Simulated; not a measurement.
zinc blende CdSe, (001) cell, strained to CdTe (CdSe held in this type, which need not be the stable form; held in plane at the lattice of CdTe): strain +6.81 and +6.81 % in plane, -10.14 % along the normal after relaxing.

```yaml
crystal:
  lattice:
    - [4.67978, 0.00000, 0.00000]
    - [0.00000, 4.67978, 0.00000]
    - [0.00000, 0.00000, 5.56782]
  atoms:
    - { symbol: Cd, position: [0.00000, 0.00000, 0.00000] }
    - { symbol: Se, position: [0.50000, 0.00000, 0.25000] }
    - { symbol: Cd, position: [0.50000, 0.50000, 0.50000] }
    - { symbol: Se, position: [0.00000, 0.50000, 0.75000] }
```

Levels used, each named beside its values: PBE (plane waves to 420 eV, PAW); r2SCAN (plane waves to 500 eV, PAW); PBE with spin-orbit coupling (plane waves to 420 eV, PAW); HSE06 (plane waves to 420 eV, PAW); HSE06 with spin-orbit coupling (plane waves to 420 eV, PAW). Geometries and values that name no level are of the first. Values not marked SOC have no spin–orbit coupling; PBE gaps are too small against experiment. Its k-point mesh 7×7×5, Fermi–Dirac width 0.01 eV. HSE06 ran on meshes of its own (4×4×4, 4×4×3); its edges and gaps are taken over the mesh and over extra points off it, mostly where PBE has its edges.

All levels ran on one geometry.

| level | mesh | gap (eV) | valence edge over the mean potential (eV) | conduction edge (eV) |
|---|---|---|---|---|
| PBE | 7×7×5 | 0.14 | 0.38 | 0.52 |
| r2SCAN | 7×7×5 | 0.61 | 0.09 | 0.70 |
| HSE06 | 4×4×4 | 1.02 | -0.17 | 0.85 |
| PBE+SOC | 7×7×5 | 0.09 | – | – |
| HSE06+SOC | 4×4×3 | 0.96 | -0.11 | 0.85 |
